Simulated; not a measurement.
Take C in the diamond structure (space group Fd-3m, No. 227; a = 3.572 Å) as the base. Axes: x, y, z lie along the cube axes.

Level of theory: PBE (PAW; 420 eV plane waves; no spin-orbit coupling).

For the base:

- Band gap = 4.13 eV
- Smallest direct gap = 5.58 eV

Modification: the cell is compressed by 1.00 % along z with no lateral relaxation; the atoms relax in the strained cell.

Q: How does this affect the band gap, stress and smallest direct gap?

A: The band gap shrinks by 0.24 eV (4.13 eV → 3.89 eV); the stress (xx, yy, zz, yz, xz, xy; compression positive) comes out as (1.33, 1.33, 10.65, 0.00, 0.00, 0.00) GPa; the smallest direct gap shrinks by 0.15 eV, from 5.58 eV to 5.43 eV.

Whether these cells are dynamically stable was not tested.
